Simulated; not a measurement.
**PbTe: pressure series**

The parent structure is PbTe in the rock salt structure (space group Fm-3m, No. 225).

```yaml
crystal:
  lattice:
    - [0.00000, 3.26715, 3.26715]
    - [3.26715, 0.00000, 3.26715]
    - [3.26715, 3.26715, 0.00000]
  atoms:
    - { symbol: Te, position: [0.50000, 0.50000, 0.50000] }
    - { symbol: Pb, position: [0.00000, 0.00000, 0.00000] }
```

Cell and atoms are relaxed at each pressure.

Computed with Kohn–Sham DFT with the r2SCAN functional, run with PAW and 500 eV plane waves, no spin-orbit coupling.

For the base:

| Property | Value |
|---|---|
| Band gap | 1.09 eV |

**Question.** The aim is a band gap between 0.18 eV and 0.26 eV. Which of these changes reaches it?
A) pressure 30 GPa
B) pressure −2 GPa
C) pressure 22.5 GPa

**Answer.** C, pressure 22.5 GPa. It gives 0.21 eV; pressure −2 GPa gives 1.19 eV; pressure 30 GPa gives zero. Changes not listed may reach it too

Spin-orbit coupling, missing from these runs, strongly narrows the gap of PbTe at ambient pressure, so these gaps hold for the scalar-relativistic level only and aren't those to expect in experiment. Load acts through the strain it causes; cell and atoms are relaxed under it. Whether these cells are dynamically stable was not tested. No other phases were tried under pressure. Real PbTe leaves the rock salt structure well below 22.5 GPa, so the cells at 22.5 GPa and 30 GPa are hypothetical. The final runs are not spin-polarised. Gaps under 0.05 eV, about the width of the smearing, are given as zero. A zero or small gap of PbTe under pressure 22.5 GPa and PbTe under pressure 30 GPa can come from the functional or the missing spin-orbit coupling rather than from the material.
